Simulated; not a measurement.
GeS₂ (I-42d, No. 122, 6 atoms in the cell; start COD 1528803)

These are LDA (plane waves, PAW) values and carry that method's errors.

Run with plane-wave cutoff 520 eV, 10×10×10 k mesh, Fermi–Dirac smearing 0.01 eV, scalar-relativistic PAW data made under PBE.

Cell (relaxed at this level):

```cif
data_Ge4S8
_chemical_formula_sum 'S8 Ge4'
_space_group_name_H-M_alt 'I-42d'
_space_group_IT_number 122
_space_group_name_Hall 'I -4 2bw'
_cell_length_a 5.36948
_cell_length_b 5.36948
_cell_length_c 9.16239
_cell_angle_alpha 90.000
_cell_angle_beta 90.000
_cell_angle_gamma 90.000
loop_
_atom_site_label
_atom_site_type_symbol
_atom_site_symmetry_multiplicity
_atom_site_Wyckoff_symbol
_atom_site_fract_x
_atom_site_fract_y
_atom_site_fract_z
_atom_site_occupancy
S1 S 8 d 0.25020 0.25000 0.12500 1
Ge1 Ge 4 a 0.00000 0.00000 0.00000 1
```
(The calculation used a cell of 6 atoms; values per cell refer to that cell.)

- band gap: 2.08 eV (indirect)
- smallest direct gap on the k points sampled: 2.46 eV

Note: the relaxation could not lower the start's symmetry, so a distorted cell can lie lower.

Spin–orbit coupling is not included.

Cost on a shared machine: very roughly 100 core-seconds.
